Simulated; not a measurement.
Consider the reaction energy. Reaction: AgC8 (P-6m2) + 8 C (graphite) → AgC16 (Cm). The sign is products less reactants.

AgC16 (Cm), 17 atoms in the cell; this is a structure built by hand that this text hasn't matched to a measured one, k-point mesh 8×8×4 on the run's own vectors.
```yaml
crystal:
  lattice:
    - [-4.26707, 2.46362, -0.00043]
    - [-4.26707, -2.46362, -0.00043]
    - [-1.42154, 0.00000, 9.51413]
  atoms:
    - { symbol: C, position: [0.00406, 0.00406, 0.96962] }
    - { symbol: C, position: [0.17069, 0.17069, 0.96903] }
    - { symbol: C, position: [0.89714, 0.89714, 0.61262] }
    - { symbol: C, position: [0.06357, 0.06357, 0.61324] }
    - { symbol: C, position: [0.00406, 0.50366, 0.96959] }
    - { symbol: C, position: [0.17086, 0.67045, 0.96962] }
    - { symbol: C, position: [0.89713, 0.39674, 0.61258] }
    - { symbol: C, position: [0.06394, 0.56352, 0.61263] }
    - { symbol: C, position: [0.50366, 0.00406, 0.96959] }
    - { symbol: C, position: [0.67045, 0.17086, 0.96962] }
    - { symbol: C, position: [0.39674, 0.89713, 0.61258] }
    - { symbol: C, position: [0.56352, 0.06394, 0.61263] }
    - { symbol: C, position: [0.50403, 0.50403, 0.96897] }
    - { symbol: C, position: [0.67046, 0.67046, 0.96958] }
    - { symbol: C, position: [0.39691, 0.39691, 0.61319] }
    - { symbol: C, position: [0.56354, 0.56354, 0.61259] }
    - { symbol: Ag, position: [0.78595, 0.78595, 0.29114] }
```

AgC8 (P-6m2), 9 atoms in the cell; this is a structure built by hand that this text hasn't matched to a measured one, k-point mesh 8×8×8 on the run's own vectors.
```
AgC8
1.0
   -5.32172     0.00000     0.00000
    0.00000     2.47080     4.27955
    0.00000     2.47080    -4.27955
C Ag
8 1
Direct
  0.00000   0.01683   0.98317
  0.00000   0.18334   0.81666
  0.00000   0.51588   0.98127
  0.00000   0.68382   0.81666
  0.00000   0.01873   0.48412
  0.00000   0.18334   0.31618
  0.00000   0.51588   0.48412
  0.00000   0.68350   0.31650
  0.50000   0.68351   0.31649
```

C (graphite, P6₃/mmc), 4 atoms in the cell, k-point mesh 18×18×6 on the run's own vectors. Conventional cell: a = 2.465 Å, b = 2.465 Å, c = 6.742 Å, α = 90.00°, β = 90.00°, γ = 120.00°.

All numbers come from an electronic-structure code, plane waves with PAW, the program's default PAW set, cutoff 420 eV. The structures are at rest with PBE+D3(BJ); other levels are single points on them. Neutral cells; Fermi-Dirac smearing of at most 0.05 eV in the solids, energies taken to zero width. The lattices are those relaxed with PBE+D3(BJ), so at other levels the solids can be strained, which adds to the spread. Larger cells are relaxed on a coarser mesh till forces fall under 0.03 eV/Å, which some starts already meet. A dispersion term (D3(BJ), or D4 for r2SCAN) was computed beside these levels and is taken off wherever the name lacks it. Nuclei at rest; no vibrational terms. Cells are local rest points, mostly with their start's symmetry. Silver sits between carbon atoms directly above and below it in the AgC8 cell, but between the centres of carbon rings in the AgC16 cell, so the reaction energy also holds this change of site. Other sites weren't compared. All cells were run without spin polarisation, so a magnetic moment from an unpaired 5s electron on silver wasn't tried, and it could shift the value.

Task: Give the value at the level PBE.

Result: 0.01 eV, for AgC8 (P-6m2) + 8 C (graphite) → AgC16 (Cm). This is zero within the error of the k-point meshes: the energy of the AgC16 cell alone moves by about 0.01 eV between a 5×5×3 and an 8×8×4 mesh. The sign is thus not settled.

Task: How does the value move when the D3(BJ) dispersion term is added to PBE?

Result: 
```
Level       value (eV)  less PBE
----------  ----------  --------
PBE+D3(BJ)        0.02      0.01
```

The dispersion term moves the value by only 0.01 eV on these fixed structures.
